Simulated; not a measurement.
Start from ZrC in the rock salt structure (space group Fm-3m, No. 225; relaxed with 0.1 eV smearing).

```yaml
crystal:
  lattice:
    - [0.00000, 2.35441, 2.35441]
    - [2.35441, 0.00000, 2.35441]
    - [2.35441, 2.35441, 0.00000]
  atoms:
    - { symbol: Zr, position: [0.00000, 0.00000, 0.00000] }
    - { symbol: C, position: [0.50000, 0.50000, 0.50000] }
```

Cartesian axes are those of the cell as printed.

The values are results of Kohn–Sham DFT with the PBE functional, run with PAW and 420 eV plane waves, without spin-orbit coupling, not measurements.

It is then changed as follows: the cell is compressed by 2.00 % along z with no lateral relaxation, atoms relaxed at fixed cell.

**Question.** How does this affect the energy relative to the base?

**Answer.** The energy grows by 8.1 meV/atom.

**Question.** What happens to the stress?

**Answer.** The stress (xx, yy, zz, yz, xz, xy; compression positive) amounts to (2.2, 2.2, 10.2, 0.0, 0.0, 0.0) GPa.

The cells carry an imposed strain or load. Whether these cells are dynamically stable was not tested. All final runs are without spin polarisation.
